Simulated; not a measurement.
Cl on the 1x1 (111) surface of fcc Ir, one in a 1x1 cell, started at the site 'bridge Ir-Ir (span 2.7 Å)'

The numbers are results of PBE (plane waves to 420 eV, PAW), not measurements.

Slab: 5 atoms, 6.6 Å thick at the start under the adsorbate (thin: gaps and levels are the slab's own); k 12x12x1, smearing 0.1 eV, dipole-corrected; 2 atoms held, the rest relaxed; start symmetry kept, larger cells not searched; no spin, no spin-orbit, no U, no dispersion correction. At the end it is bonded to 2 Ir. In PBE this state lies 0.76 eV over the lowest of the starts that converged ('top Ir').

- adsorption energy against ½ Cl2(g): 0.32 eV
- work function of the top face: 5.19 eV
- change of the work function: -0.30 eV
- change of the step from the bottom to the top vacuum level, against the clean slab: -0.35 eV
- energy released by relaxation: 0.026 eV
- height of the binding atom over the mean of the host atoms within 0.3 Å of the top one: 2.172 Å
- distance from the binding atom to the nearest Ir in each of the top three layers, from the top down: 2.57 Å (two such Ir), 4.43 Å, 6.64 Å
- largest move of a host atom: 0.04 Å
- caution: the clean host was not checked against rearrangement in a larger or rattled cell
- cost: very roughly 70 core-seconds

A negative adsorption energy means that the adsorbate is more stable on the surface than in its reference.
